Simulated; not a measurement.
```yaml
crystal:
  lattice:
    - [-5.53057, 5.47018, 5.51732]
    - [5.52179, -5.47259, 5.51097]
    - [5.52437, 5.46639, -5.51976]
  atoms:
    - { symbol: Zn, position: [0.98205, 0.23688, 0.73572] }
    - { symbol: Zn, position: [0.98892, 0.48756, 0.49410] }
    - { symbol: Ga, position: [0.00569, 0.74800, 0.24794] }
    - { symbol: Zn, position: [0.24931, 0.00274, 0.75800] }
    - { symbol: Ga, position: [0.00241, 0.00752, 0.99967] }
    - { symbol: Zn, position: [0.23556, 0.24379, 0.48526] }
    - { symbol: Zn, position: [0.24741, 0.48896, 0.24242] }
    - { symbol: Ga, position: [0.50500, 0.75909, 0.76363] }
    - { symbol: Zn, position: [0.25848, 0.75368, 0.00161] }
    - { symbol: Ga, position: [0.51715, 0.01877, 0.50650] }
    - { symbol: Ga, position: [0.49774, 0.25347, 0.24774] }
    - { symbol: Zn, position: [0.74301, 0.48831, 0.73798] }
    - { symbol: Ga, position: [0.49123, 0.48675, 0.99672] }
    - { symbol: Ga, position: [0.75996, 0.74878, 0.51789] }
    - { symbol: Ga, position: [0.75755, 0.02129, 0.25932] }
    - { symbol: Zn, position: [0.74356, 0.24610, 0.99433] }
    - { symbol: S, position: [0.25241, 0.50268, 0.99841] }
    - { symbol: S, position: [0.25010, 0.74555, 0.74405] }
    - { symbol: S, position: [0.25024, 0.99181, 0.49617] }
    - { symbol: P, position: [0.50160, 0.24819, 0.99945] }
    - { symbol: P, position: [0.25112, 0.24845, 0.24969] }
    - { symbol: S, position: [0.49695, 0.50438, 0.75479] }
    - { symbol: S, position: [0.49804, 0.75163, 0.50280] }
    - { symbol: P, position: [0.75401, 0.00262, 0.00521] }
    - { symbol: P, position: [0.49855, 0.99957, 0.24714] }
    - { symbol: P, position: [0.75189, 0.25601, 0.75877] }
    - { symbol: P, position: [0.74686, 0.49813, 0.49769] }
    - { symbol: S, position: [0.99856, 0.74857, 0.00090] }
    - { symbol: S, position: [0.75215, 0.75037, 0.25016] }
    - { symbol: P, position: [0.00132, 0.00017, 0.75043] }
    - { symbol: P, position: [0.00569, 0.25242, 0.50558] }
    - { symbol: S, position: [0.00547, 0.50776, 0.24990] }
```

The mixing enthalpy is taken against the end members in the zinc blende type, relaxed in the same cell and mesh.

The numbers are results of PBE (plane waves to 420 eV, PAW), not measurements. No spin–orbit coupling; PBE gaps are too small against experiment. Its k-point mesh 3×3×3, Fermi–Dirac width 0.01 eV.

Give the composition and order of this alloy cell, and its volume, bond lengths, mixing enthalpy and gap.

A 32-atom cell of (Ga,Zn)(P,S) started in the zinc blende structure, site fractions Ga 0.500, Zn 0.500, P 0.500, S 0.500, short-range order -0.08 among the nearest mixed sites of the first mixed sublattice (0 is random, a negative value favours unlike neighbours), space group P1 at the end.
| Quantity | Value |
|---|---|
| volume per atom | 20.82 Å³ |
| S–Zn bonds (within 1.22 times the sum of covalent radii) | 2.448 Å on average, from 2.363 to 2.535 (16) |
| P–Zn bonds (within 1.22 times the sum of covalent radii) | 2.333 Å on average, from 2.291 to 2.389 (16) |
| Ga–S bonds (within 1.22 times the sum of covalent radii) | 2.415 Å on average, from 2.295 to 2.537 (16) |
| Ga–P bonds (within 1.22 times the sum of covalent radii) | 2.343 Å on average, from 2.290 to 2.420 (16) |
| mixing enthalpy per site of the first mixed sublattice | 190 meV |
| departure of the mean lattice parameter from Vegard's line | +0.5 % |
| PBE gap over the mesh and listed points off it | 0.68 eV |
